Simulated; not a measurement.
Start from PbS in the rock salt structure (space group Fm-3m, No. 225; a = 5.974 Å).

Structures relaxed with the program, r2SCAN, PAW, cutoff 500 eV, no SOC.

Base:

Simulated powder pattern, Cu Kα1, λ = 1.54056 Å (kinematic, ideal powder, no thermal factors, no anomalous dispersion; the 10 strongest lines at most, above 2 %, up to 2θ = 90°):

| 2θ (°) | I/Imax (%) | hkl |
|---|---|---|
| 25.81 | 97 | (111) |
| 29.89 | 100 | (200) |
| 42.78 | 76 | (220) |
| 50.63 | 51 | (311) |
| 53.06 | 27 | (222) |
| 62.09 | 13 | (400) |
| 68.39 | 22 | (331) |
| 70.42 | 35 | (420) |
| 78.34 | 27 | (422) |
| 84.13 | 17 | (511) |

It is then changed as follows: an isotropic linear strain of +0.76 %, atoms relaxed at fixed cell.

**Question.** Where do the lines fall after the change?

**Answer.** 
Simulated powder pattern, Cu Kα1, λ = 1.54056 Å (kinematic, ideal powder, no thermal factors, no anomalous dispersion; the 10 strongest lines at most, above 2 %, up to 2θ = 90°):

| 2θ (°) | d (Å) | I/Imax (%) | hkl |
|---|---|---|---|
| 25.61 | 3.475 | 96 | (111) |
| 29.66 | 3.010 | 100 | (200) |
| 42.44 | 2.128 | 76 | (220) |
| 50.23 | 1.815 | 51 | (311) |
| 52.63 | 1.738 | 27 | (222) |
| 61.57 | 1.505 | 13 | (400) |
| 67.80 | 1.381 | 22 | (331) |
| 69.82 | 1.346 | 36 | (420) |
| 77.64 | 1.229 | 27 | (422) |
| 83.35 | 1.158 | 17 | (511) |

The indices refer to the base's conventional cell; one index is shown for lines that coincide.

Whether these cells are dynamically stable was not tested.
